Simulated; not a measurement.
Seebeck coefficient (μV/K, mean over directions) of p-type AlPO4 (P6_422) against carrier density, PBEsol, rigid bands. Computed gap 5.50 eV; densities at which minority carriers matter at this gap, or further valleys turn the trend, are left out. Conductivity mass 5.2 mₑ (harmonic mean over directions), N_v = 1.2e21 cm⁻³ at 300 K.

```
hole density  300 K  500 K
------------  -----  -----
1e16 cm⁻³      1196   1240
1e17 cm⁻³       997      ?
1e18 cm⁻³         ?      ?
3e18 cm⁻³       704    748
1e19 cm⁻³       600    645
3e19 cm⁻³       506    550
1e20 cm⁻³       402    446
3e20 cm⁻³       309    352
1e21 cm⁻³       208    249
```

Question: Fill in the missing entries.

Answer: 
- 1e17 cm⁻³, 500 K: 1042
- 1e18 cm⁻³, 300 K: 799
- 1e18 cm⁻³, 500 K: 843

Rigid bands with a gap fixed in temperature, one relaxation time for all states, no polarons or phonon drag, and whether or not such doping can be reached. Spin-orbit coupling is left out; where it splits the top of the valence band, N_v and the p-type Seebeck coefficient come out somewhat high without it.

Computed structure with no diffraction record at hand here (it may be known, metastable or hypothetical): AlPO4 (P6_422).
